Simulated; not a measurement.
The reference is MgSe in the rock salt structure (space group Fm-3m, No. 225; a = 5.4724 Å). Axes: x, y, z lie along the cube axes.

The values are results of Kohn–Sham DFT with the r2SCAN functional, run with PAW and 500 eV plane waves, scalar-relativistic without spin-orbit coupling, not measurements.

Strains are applied to the cell and any free atomic positions relax.

One change was made to it. Results:

The energy rises by 1.6 meV/atom; the band gap decreases by 0.13 eV (2.48 eV → 2.35 eV); the smallest direct gap shrinks by 0.12 eV to 3.32 eV.

**Question.** Which change produced these results?
A. tensor shear ε_xy = +1.71 %
B. tensor shear ε_xy = +0.29 %
C. tensor shear ε_xy = +1.14 %

**Answer.** C, tensor shear ε_xy = +1.14 %. For comparison, the band gap in the other runs: tensor shear ε_xy = +0.29 % gives 2.45 eV; tensor shear ε_xy = +1.71 % gives 2.27 eV.

No phonon test of stability was made.
